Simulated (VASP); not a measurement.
# Pb: transverse stress against strain

Pb (fcc, Fm-3m, 31.757 Å³/atom and stress up to 0.08 GPa in the relaxed cell, cube axes along x, y and z) under a strain ε along a cube axis (axis z), the other axes held. PBE in VASP (plane waves, PAW), 480 eV, 16×16×16 Γ-centred mesh, Methfessel-Paxton smearing 0.10 eV. Stress is positive for a compressed cell.

Here s stands for strain and y for stress xx.

| strain (%) | stress xx (GPa) |
|---|---|
| -1.50 | 0.69 |
| -1.00 | 0.50 |
| -0.50 | 0.29 |
| 0.00 | 0.08 |
| 0.50 | -0.13 |
| 1.00 | -0.32 |
| 1.50 | -0.50 |
| 3.00 | ? |

Task: Fit y against s with a straight line, and predict the withheld value at s = 3.00.

Result: Means: s 0, y 0.087. About the means, the sum of products is -2.8150 and the sum of squares of s is 7.0000; the slope is their ratio. Least squares gives y = 0.087 - 0.4021·s. Residuals (row less fit): 0.000, 0.011, 0.002, -0.007, -0.016, -0.005, 0.016; standard error 0.012 (degrees of freedom: 5). The slope gives the elastic constant C12 = about 40 GPa. At the withheld row, y = 0.087 - 0.4021 × 3.0 = -1.119 GPa. The calculation gives -0.95 GPa, 0.169 GPa above the prediction (10.3 % of the range of y in the table). The row lies outside the fitted rows, so this is an extrapolation. From the scatter of the fitted rows alone, a prediction at this place has a standard error of 0.019 GPa, so the miss is 8.9 times that.

A polynomial of degree 2 through the 12 other runs of the series gives -1.02 there. In a metal these values are sensitive to mesh and smearing; energies are taken to zero smearing, stresses follow the free energy. Spin-orbit coupling is left out, which can shift these values for the heavy elements here. Rows are the converged runs of the series near zero and its far end, less any whose ions stayed unrelaxed beside relaxed ones; series whose fitted rows scatter by over a few per cent of the range, as at a crossing or softening among them, aren't shown in this form. Most that stay on the fit to the last digits aren't either.
